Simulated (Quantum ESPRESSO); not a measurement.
**A self-consistent single point of BeO (P6_3mc, 12 atoms in the cell) with Quantum ESPRESSO**

Method: PBEsol, GBRV 1.5 ultrasoft (PBESOL) pseudopotentials (plane waves; Quantum ESPRESSO).

The input file:

```fortran
&control
  calculation = 'scf',
  prefix = 'BeO',
  outdir = './work',
  pseudo_dir = './',
  tprnfor = .true.,
  tstress = .true.,
/
&system
  ibrav = 0,
  nat = 12,
  ntyp = 2,
  ecutwfc = 40,
  ecutrho = 200,
  occupations = 'smearing',
  smearing = 'methfessel-paxton',
  degauss = 0.0036749,
/
&electrons
  conv_thr = 1.0d-8,
/
ATOMIC_SPECIES
Be     9.0122  be_pbesol_v1.4.uspp.F.UPF
O     15.9990  o_pbesol_v1.2.uspp.F.UPF
ATOMIC_POSITIONS crystal
Be    0.0000000000    0.0000000000    0.0000000000
Be    0.0000000000    0.0000000000    0.5000000000
Be    0.6666666667    0.3333333333    0.8332500000
Be    0.3333333333    0.6666666667    0.3332500000
Be    0.6666666667    0.3333333333    0.1665000000
Be    0.3333333333    0.6666666667    0.6665000000
O     0.0000000000    0.0000000000    0.8746000000
O     0.0000000000    0.0000000000    0.3746000000
O     0.6666666667    0.3333333333    0.7078500000
O     0.3333333333    0.6666666667    0.2078500000
O     0.6666666667    0.3333333333    0.0415000000
O     0.3333333333    0.6666666667    0.5415000000
K_POINTS automatic
9 9 2  0 0 0
CELL_PARAMETERS bohr
   5.2446001355     0.0000000000     0.0000000000
  -2.6223000677     4.5419569500     0.0000000000
   0.0000000000     0.0000000000    25.7350330275
```

Output, abridged:

```
     Message from routine setup:
     using ibrav=0 with symmetry is DISCOURAGED, use correct ibrav instead
     G-vector sticks info
     --------------------
     sticks:   dense  smooth     PW     G-vecs:    dense   smooth      PW
     Sum         379     301     91                29293    20971    3701

     bravais-lattice index     =            0
     lattice parameter (alat)  =       5.2446  a.u.
     unit-cell volume          =     613.0277 (a.u.)^3
     number of atoms/cell      =           12
     number of atomic types    =            2
     number of electrons       =        60.00
     number of Kohn-Sham states=           36
     kinetic-energy cutoff     =      40.0000  Ry
     charge density cutoff     =     200.0000  Ry
     scf convergence threshold =      1.0E-08
     mixing beta               =       0.7000
     number of iterations used =            8  plain     mixing
     Exchange-correlation= SLA  PW   PSX  PSC
                           (   1   4  10   8   0   0   0)

     crystal axes: (cart. coord. in units of alat)
               a(1) = (   1.000000   0.000000   0.000000 )
               a(2) = (  -0.500000   0.866025   0.000000 )
               a(3) = (   0.000000   0.000000   4.906958 )

     reciprocal axes: (cart. coord. in units 2 pi/alat)
               b(1) = (  1.000000  0.577350 -0.000000 )
               b(2) = (  0.000000  1.154701  0.000000 )
               b(3) = (  0.000000 -0.000000  0.203792 )

     ./be_pbesol_v1.4.uspp.F.UPF
     Pseudo is Ultrasoft, Zval =  4.0
     Using radial grid of  769 points,  6 beta functions with:
     Q(r) pseudized with 10 coefficients,  rinner =    1.000   1.000   1.000
                                                       1.000   1.000

     ./o_pbesol_v1.2.uspp.F.UPF
     Pseudo is Ultrasoft + core correction, Zval =  6.0
     Using radial grid of  737 points,  5 beta functions with:
     Q(r) pseudized with  8 coefficients,  rinner =    0.900   0.900   0.900
                                                       0.900   0.900

     atomic species   valence    mass     pseudopotential
     Be                4.00     9.01220     Be( 1.00)
     O                 6.00    15.99900     O ( 1.00)

     12 Sym. Ops. (no inversion) found ( 6 have fractional translation)

   Cartesian axes

     site n.     atom                  positions (alat units)
         1        Be     tau(   1) = (   0.0000000   0.0000000   0.0000000  )
         2        Be     tau(   2) = (   0.0000000   0.0000000   2.4534790  )
         3        Be     tau(   3) = (   0.5000000   0.2886751   4.0887228  )
         4        Be     tau(   4) = (  -0.0000000   0.5773503   1.6352438  )
         5        Be     tau(   5) = (   0.5000000   0.2886751   0.8170085  )
         6        Be     tau(   6) = (  -0.0000000   0.5773503   3.2704876  )
         7        O      tau(   7) = (   0.0000000   0.0000000   4.2916255  )
         8        O      tau(   8) = (   0.0000000   0.0000000   1.8381465  )
         9        O      tau(   9) = (   0.5000000   0.2886751   3.4733903  )
        10        O      tau(  10) = (  -0.0000000   0.5773503   1.0199112  )
        11        O      tau(  11) = (   0.5000000   0.2886751   0.2036388  )
        12        O      tau(  12) = (  -0.0000000   0.5773503   2.6571178  )

     number of k points=    24  Methfessel-Paxton smearing, width (Ry)=  0.0037
                       cart. coord. in units 2pi/alat
        k(    1) = (   0.0000000   0.0000000   0.0000000), wk =   0.0123457
        k(    2) = (   0.0000000   0.0000000  -0.1018961), wk =   0.0123457
        k(    3) = (   0.0000000   0.1283001   0.0000000), wk =   0.0740741
   [... 21 lines left out ...]

     Dense  grid:    29293 G-vectors     FFT dimensions: (  24,  24, 120)

     Smooth grid:    20971 G-vectors     FFT dimensions: (  24,  24, 108)

     Initial potential from superposition of free atoms

     starting charge      59.9990, renormalised to      60.0000

     Self-consistent Calculation

     iteration #  1     ecut=    40.00 Ry     beta= 0.70
     Davidson diagonalization with overlap
     ethr =  1.00E-02,  avg # of iterations =  2.0

     total energy              =    -362.88528492 Ry
     estimated scf accuracy    <       1.54584870 Ry

     iteration #  2     ecut=    40.00 Ry     beta= 0.70
     Davidson diagonalization with overlap
     ethr =  2.58E-03,  avg # of iterations =  2.0

     total energy              =    -363.34625401 Ry
     estimated scf accuracy    <       1.08859367 Ry

     iteration #  3     ecut=    40.00 Ry     beta= 0.70
     Davidson diagonalization with overlap
     ethr =  1.81E-03,  avg # of iterations =  2.0

     total energy              =    -363.51998977 Ry
     estimated scf accuracy    <       0.01160314 Ry

   [... 10 blocks of this kind left out ...]

     iteration # 14     ecut=    40.00 Ry     beta= 0.70
     Davidson diagonalization with overlap
     ethr =  1.89E-10,  avg # of iterations =  2.0

     total energy              =    -363.52518421 Ry
     estimated scf accuracy    <       0.00000003 Ry

     iteration # 15     ecut=    40.00 Ry     beta= 0.70
     Davidson diagonalization with overlap
     ethr =  5.50E-11,  avg # of iterations =  2.0

     End of self-consistent calculation

          k = 0.0000 0.0000 0.0000 (  2571 PWs)   bands (ev):

   -90.7065 -90.7060 -90.6649 -90.6648 -90.6502 -90.6501 -12.8964 -12.6001
   -12.5450 -11.8345 -11.7907 -11.3501  -0.6139   0.5989   0.6643   3.3381
     3.3807   4.2865   4.2865   4.4451   4.4451   4.5041   4.5041   4.8612
     4.8612   4.8974   4.8974   5.0951   5.0988   5.0988  11.6270  12.8018
    12.9062  14.7211  14.8885  15.8875

          k = 0.0000 0.0000-0.1019 (  2596 PWs)   bands (ev):

   -90.7065 -90.7065 -90.6650 -90.6650 -90.6503 -90.6503 -12.8132 -12.8132
   -12.2143 -12.2143 -11.4810 -11.4810  -0.2821  -0.2821   1.9298   1.9298
     4.3347   4.3347   4.3347   4.3347   4.5796   4.5796   4.6727   4.6727
     4.6727   4.6727   5.0391   5.0391   5.0391   5.0391  11.9989  11.9989
    13.8464  13.8464  15.5719  15.5719

   [... 22 blocks of this kind left out ...]

     the Fermi energy is    10.1324 ev

!    total energy              =    -363.52518421 Ry
     estimated scf accuracy    <          2.2E-10 Ry
     smearing contrib. (-TS)   =       0.00000000 Ry
     internal energy E=F+TS    =    -363.52518421 Ry

     The total energy is F=E-TS. E is the sum of the following terms:
     one-electron contribution =    -143.54809071 Ry
     hartree contribution      =      77.29655114 Ry
     xc contribution           =     -73.49410759 Ry
     ewald contribution        =    -223.77953705 Ry

     convergence has been achieved in  15 iterations

     Forces acting on atoms (cartesian axes, Ry/au):

     atom    1 type  1   force =     0.00000000    0.00000000   -0.00248895
     atom    2 type  1   force =     0.00000000    0.00000000   -0.00248895
     atom    3 type  1   force =     0.00000000    0.00000000    0.00181429
     atom    4 type  1   force =    -0.00000000   -0.00000000    0.00181429
     atom    5 type  1   force =     0.00000000    0.00000000    0.00106524
     atom    6 type  1   force =     0.00000000    0.00000000    0.00106524
     atom    7 type  2   force =     0.00000000    0.00000000    0.00036450
     atom    8 type  2   force =     0.00000000    0.00000000    0.00036450
     atom    9 type  2   force =    -0.00000000   -0.00000000    0.00094686
     atom   10 type  2   force =     0.00000000    0.00000000    0.00094686
     atom   11 type  2   force =     0.00000000   -0.00000000   -0.00170193
     atom   12 type  2   force =     0.00000000    0.00000000   -0.00170193

     Total force =     0.005394     Total SCF correction =     0.000029

          total   stress  (Ry/bohr**3)                   (kbar)     P=     -176.76
  -0.00117524   0.00000000   0.00000000         -172.88        0.00        0.00
   0.00000000  -0.00117524   0.00000000            0.00     -172.88        0.00
   0.00000000   0.00000000  -0.00125428            0.00        0.00     -184.51

   JOB DONE.
```

The run converged in 15 iterations.

The starting cell was generated: these elements placed on a structure prototype, without a prior relaxation; it need not be a known phase or ordering of this composition. Its lattice was rescaled by a random factor within 2.5 % of one. With a pressure of about -18 GPa the cell is away from its equilibrium volume at this level.

Cost on one core of a shared machine: roughly 50 s.
